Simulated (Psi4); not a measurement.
Psi4 1.11, CCSD(T)/cc-pvdz, cc_type df, scf_type df, freeze_core True: cluster of 3 water molecules, 9 atoms. The geometry is a generated start, not checked to be a minimum at this level.

```json
{
  "task": "energy",
  "method": "ccsd(t)",
  "basis": "cc-pvdz",
  "freeze_core": "true",
  "guess": "auto, which took SAD (default)",
  "diis_max_vecs": "10 (default)",
  "scf_initial_accelerator": "adiis (default)",
  "e_convergence": "1e-08 (default)",
  "d_convergence": "1e-08 (default)",
  "basis_functions": "72"
}
```

Machine: one whole node, AMD EPYC (Zen 5), 96 cores on 1 socket, no SMT, 12 L3 cache groups; 94 cores' worth of CPU time may be used.

Wall times, medians of two to five repeats, each run alone on the node (launch to exit). Unless noted, each process is bound to its own block of adjacent cores. Build: conda-forge: OpenMP (LLVM), MKL, Libint2. Other compilers and libraries give other times. Scratch files lie in a memory file system.

First run (32 threads, memory = 32 GB, cc_type = df, scf_type = df, qc_module = not set, molecule_keys = not set):

```
Wall Time:        2.21 seconds

                                                       Time (seconds)
Module                                       User      System        Wall        Calls
Libint2ERI::Libint2ERI              :      1.267u      0.050s      0.028w     68 calls
JK: (A|Q)^-1/2                      :      0.983u      0.017s      0.021w      1 calls
HF: Form core H                     :      0.700u      0.017s      0.015w      1 calls
HF: Guess                           :      4.300u      0.550s      0.100w      1 calls
SAD Guess                           :      4.267u      0.550s      0.099w      1 calls
HF: DIIS                            :      6.917u      0.183s      0.142w     11 calls
HF: Form C                          :      0.733u      0.000s      0.014w     11 calls
FNOCC: CC energy                    :     60.517u      1.450s      1.170w      1 calls
FNOCC: CCSD                         :     56.567u      1.167s      1.090w      1 calls
FNOCC: Vabcd1                       :     12.483u      0.167s      0.238w     14 calls
FNOCC: triples                      :      3.467u      0.250s      0.070w      1 calls
```

Second run:

```
Wall Time:        3.88 seconds

                                                       Time (seconds)
Module                                       User      System        Wall        Calls
Total PK formation time             :     14.567u      0.567s      0.531w      1 calls
Libint2ERI::Libint2ERI              :      5.700u      0.350s      0.342w     34 calls
HF: Guess                           :      4.217u      0.567s      0.092w      1 calls
SAD Guess                           :      4.183u      0.567s      0.092w      1 calls
HF: Form G                          :      2.400u      0.083s      0.046w     12 calls
JK: JK                              :      2.350u      0.083s      0.045w     12 calls
PK computes JK                      :      2.350u      0.083s      0.045w     12 calls
HF: DIIS                            :      7.400u      0.150s      0.144w     11 calls
FNOCC: Two Elec Int Trans.          :     20.183u      0.383s      0.458w      1 calls
FNOCC: CC energy                    :     73.683u      2.817s      1.511w      1 calls
FNOCC: CCSD                         :     54.583u      1.850s      1.058w      1 calls
FNOCC: triples                      :      3.417u      0.283s      0.069w      1 calls
```

**Question.** Both blocks come from the same system on the same machine. Which change was made from the first run to the second?
A. memory = 2 GB
B. molecule_keys = symmetry c1
C. cc_type = cd, scf_type = cd
D. cc_type = conv, scf_type = pk, qc_module = fnocc

**Answer.** D, cc_type = conv, scf_type = pk, qc_module = fnocc. The largest move is in the correlated step: 1.2 s to 2.0 s. What the program resolved moves too: JK builder from DiskDFJK to DiskJK. The other changes gave 2.4 s (memory = 2 GB), 2.8 s (cc_type = cd, scf_type = cd), 2.4 s (molecule_keys = symmetry c1), against 4.1 s here and 2.4 s at first.
